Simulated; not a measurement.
Start of a relaxation of (BeTe)4/(MgSe)5 zinc blende (111) superlattice on Ge (MgSe held in this type, which need not be the stable form):

```
CELL_PARAMETERS angstrom
      4.07496     0.00000     0.00000
     -2.03748     3.52902     0.00000
      0.00000     0.00000    30.70150
ATOMIC_POSITIONS crystal
  Be 0.00000 0.00000 0.00000
  Te 0.00000 0.00000 0.07881
  Be 0.33333 0.66667 0.10508
  Te 0.33333 0.66667 0.18388
  Be 0.66667 0.33333 0.21015
  Te 0.66667 0.33333 0.28896
  Be 0.00000 0.00000 0.31523
  Te 0.00000 0.00000 0.39403
  Mg 0.33333 0.66667 0.42166
  Se 0.33333 0.66667 0.50861
  Mg 0.66667 0.33333 0.53760
  Se 0.66667 0.33333 0.62455
  Mg 0.00000 0.00000 0.65354
  Se 0.00000 0.00000 0.74049
  Mg 0.33333 0.66667 0.76948
  Se 0.33333 0.66667 0.85643
  Mg 0.66667 0.33333 0.88542
  Se 0.66667 0.33333 0.97237
```

Method: PBE (plane waves to 420 eV, PAW). Scalar-relativistic, without spin–orbit coupling. Its k-point mesh 9×9×1, Fermi–Dirac width 0.01 eV.

Held fixed: cell quantities a, b, angles; free forces relaxed under 0.02 eV/Å.

Q: What does it relax into, and how much energy is released?

A: The energy falls by 0.684 eV, and the end has space group P3m1, which the start had and the run cannot lower.

```
CELL_PARAMETERS angstrom
      4.07496     0.00000     0.00000
     -2.03748     3.52902     0.00000
      0.00000     0.00000    30.97049
ATOMIC_POSITIONS crystal
  Be 0.00000 0.00000 0.99478
  Te 0.00000 0.00000 0.07369
  Be 0.33333 0.66667 0.09940
  Te 0.33333 0.66667 0.17844
  Be 0.66667 0.33333 0.20426
  Te 0.66667 0.33333 0.28331
  Be 0.00000 0.00000 0.30883
  Te 0.00000 0.00000 0.38757
  Mg 0.33333 0.66667 0.42971
  Se 0.33333 0.66667 0.51298
  Mg 0.66667 0.33333 0.54472
  Se 0.66667 0.33333 0.62805
  Mg 0.00000 0.00000 0.65984
  Se 0.00000 0.00000 0.74316
  Mg 0.33333 0.66667 0.77495
  Se 0.33333 0.66667 0.85828
  Mg 0.66667 0.33333 0.89015
  Se 0.66667 0.33333 0.97417
```
